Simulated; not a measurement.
Consider CdS in the zinc blende structure (space group F-43m, No. 216; a = 5.8242 Å). Axes: x, y, z lie along the cube axes.

Method: Kohn–Sham DFT with the PBEsol functional, run with PAW and 420 eV plane waves, without spin-orbit coupling.

For the base:

| Property | Value |
|---|---|
| Band gap | 1.01 eV |

Perturbation: tensor shear ε_xy = +1.71 % (engineering shear γ = 0.0342); the atoms relax in the strained cell.

Task: How does this affect the largest internal atomic displacement, band gap and energy relative to the base?

Result: The largest internal atomic displacement comes out as 0.022 Å; the band gap falls by 0.076 eV (1.01 eV → 0.94 eV); the energy goes up by 2.4 meV/atom.

No phonon test of stability was made.
